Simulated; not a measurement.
AlP under load (space group I-4m2), PBEsol with spin-orbit coupling, rigid bands. Condition of this run: biaxial stress xx = yy = 2 GPa (compression positive) (the target of the relaxation). Band gap 1.30 eV, N_c = 1.17e19 cm⁻³ and N_v = 2.90e19 cm⁻³ at 300 K, conductivity masses along z (a = (0.00, 2.69, 2.78) Å; b = (2.69, 0.00, 2.78) Å; c = (2.69, 2.69, 0.00) Å) of 0.266 mₑ (electrons) and 0.698 mₑ (holes). Take k_BT = 0.02585 eV.

### Question
Find the intrinsic carrier density and the intrinsic Fermi level.

### Answer
n_i = √(N_c N_v) exp(−E_g/2k_BT) = 1.84e19 × exp(−25.14) = 2.2e8 cm⁻³. The level lies (k_BT/2) ln(N_v/N_c) = 12 meV from mid-gap (positive towards the conduction band). Each 0.1 eV added to the gap lowers n_i by a factor of 6.9.

### Question
What built-in voltage has an abrupt junction with N_A = 1e17 and N_D = 1e18 cm⁻³, all dopants ionised?

### Answer
V_bi = E_g/e − (k_BT/e) ln(N_c N_v/(N_A N_D)) = 1.30 − 0.02585 × 8.13 = 1.09 V, for the computed gap.

### Question
A film of it is 2 nm thick, with its normal along the direction named. Estimate the confinement energies in an infinite well.

### Answer
ħ²π²/(2m t²) = 0.376 eV·nm²/(m/mₑ × t²) gives 353 meV for electrons and 135 meV for holes, so the gap would widen to about 1.79 eV. Finite barriers and nonparabolic bands lower this, and with several valleys or bands the heaviest mass along the normal sets the lowest level, not this average.

Rigid bands with the computed gap; masses take one relaxation time for all states.
